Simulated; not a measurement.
The reference is HgF$_{2}$ in the fluorite structure (space group Fm-3m, No. 225; a = 5.539 Å). Axes: x, y, z lie along the cube axes.

Computed with an electronic-structure code, PBEsol, PAW, cutoff 420 eV, without spin-orbit coupling.

One thing is altered: an isotropic linear strain of −2.50 %; the atoms relax in the strained cell.

Problem. Predict the stress tensor and what it implies for the stiffness.

Solution. Stress of the strained cell less that of the base (GPa, compression positive):
```
   9.33    0.00    0.00
   0.00    9.33    0.00
   0.00    0.00    9.33
```

Then B = −ΔP/(ΔV/V₀) with ΔV/V₀ = -0.0731 gives secant stiffness values (nonlinear terms included at this strain): B ≈ 128 GPa.

As a check, the harmonic strain energy −½ V₀ Δσ:ε is 31 meV/atom; the computed energy rise is 28 meV/atom.

Stability against distortions was not tested.
